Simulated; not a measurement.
Consider Li vacancy in Li2S (Fm-3m), charge state -1. All values below come from PBE, PAW (plane waves to 420 eV).

96-site cell at the relaxed PBE lattice, the Γ point alone, smearing 0.01 eV, spin-restricted, no finite-size correction. No zero-point or tunnelling terms. The charge state is imposed; whether it is stable for some Fermi level was not computed. Forms of the defect that were not tried may lie lower.

Barriers: single points on a 2×2×2 k-point mesh shifted by half a step at the bands' geometries.

The only route run: a nearby Li atom hops onto the vacant site; the atom moves 2.47 Å along (0.00, 0.00, -0.43) of the unit cell; the moving atom starts with neighbours 4 Li at 2.86, Li at 3.04; 2 S at 2.42, 2 S at 2.58 Å and ends with 4 Li at 2.86, Li at 3.04; 2 S at 2.42, 2 S at 2.58 Å. Its barrier is 0.30 eV. The saddle point's order was not checked, and it lies on a symmetry element of the cell, where a band can be held. The defect has 6 equivalent sites to jump to, 2.85 Å away. Attempt frequency: 10 THz from the moving atom's own harmonic modes, a rough value.

Question: Estimate the defect's diffusion coefficient at 800 K, how far it wanders in 1 h, and how much an error of 0.1 eV in the barrier would matter.

Answer: kT = 0.0689 eV, so each jump happens at Γ = ν exp(−E/kT) = 1.0e13 × exp(−4.35) ≈ 1.3e+11 s⁻¹. For uncorrelated jumps in a cubic host D = z λ² Γ / 6 = 6 × (2.85e-8 cm)² × 1.3e+11 / 6 ≈ 1.1e-04 cm²/s. The root-mean-square distance is √(6Dt) ≈ 2 cm. An error of 0.1 eV changes D by a factor exp(0.1/kT) ≈ 4.3, and the distance by its square root. This is the isolated defect's own diffusivity; trapping, its concentration and zero-point motion are left out.
